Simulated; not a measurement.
Starting structure for Si on the 1x1 (0001) surface of hcp Ru, one in a 1x1 cell, started at the site 'bridge Ru-Ru (span 2.7 Å)'.

```yaml
crystal:
  lattice:
    - [2.72140, 0.00000, 0.00000]
    - [-1.36070, 2.35680, 0.00000]
    - [0.00000, 0.00000, 25.50000]
  atoms:
    - { symbol: Ru, position: [0.66667, 0.33333, 0.37633] }
    - { symbol: Ru, position: [0.33333, 0.66667, 0.45766] }
    - { symbol: Ru, position: [0.66667, 0.33333, 0.54234] }
    - { symbol: Ru, position: [0.33333, 0.66667, 0.62367] }
    - { symbol: Si, position: [0.33333, 0.16667, 0.71230] }
```

These are PBE (plane waves to 420 eV, PAW) values and carry that method's errors.

Set-up: 5 atoms, 6.3 Å thick at the start under the adsorbate (thin: gaps and levels are the slab's own); mesh 12x12x1; 0.1 eV smearing; dipole correction on; 2 atoms held, the rest relaxed; start symmetry kept, larger cells not searched; no spin, no spin-orbit, no U, no dispersion correction. Held atoms (counted from 1): 1, 2.

### Question
Which atoms move most when this structure relaxes, how far, and what energy is gained?

### Answer
the energy falls by 0.22 eV. At the end it is bonded to 3 Ru. In PBE it is, or lies within 0.03 eV of, the lowest of the starts that converged. Moves over a fifth of the largest (Å, atoms counted from 1):

```json
[
 {"atom": "Si5", "Δx": "0.66", "Δy": "0.38", "Δz": "-0.19"}
]
```

Path of the relaxation:

```
step  E − E_final (eV)  largest force component (eV/Å)
----  ----------------  ------------------------------
1                0.225                           1.195
2                0.132                           0.242
3                0.127                           0.078
4                0.099                           0.248
5                0.048                           0.216
6                0.010                           0.117
7                0.000                           0.011
8                0.000                           0.011
```
